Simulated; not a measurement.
## CoSi (space group P2_13, No. 198; non-magnetic)

CoSi is modelled in the cubic space group P2₁3 (No. 198), Pearson symbol cP8. Lattice parameters: a = b = c = 4.4311 Å, α = β = γ = 90.00°. Co on 4a is coordinated by 7 Si at 2.317–2.433 Å and 6 Co at 2.725 Å. Si on 4a sees 7 Co at 2.317–2.433 Å and 6 Si at 2.743 Å. (Neighbours: up to the widest gap in distance over summed covalent radii, below 1.35, at either atom; cation-cation and far metal-metal contacts left out.)

The values are results of PBE, no SOC, earlier PAW set, not measurements. Γ-centred 11×11×11 mesh, Fermi–Dirac width 0.05 eV.

| Item | Value |
|---|---|
| Volume per atom | 10.88 Å³ |
| Density | 6.64 g/cm³ |
| Band gap | zero |
| Total energy | -2881.588 eV/atom (σ→0; compares only within this code and set-up) |

No phonon test of stability was made. Seeded moments were not kept for the base. The final runs are not spin-polarised. CoSi is a semimetal: its highest filled and lowest empty bands overlap, here by about 0.22 eV, so the zero gap is a property of the material.
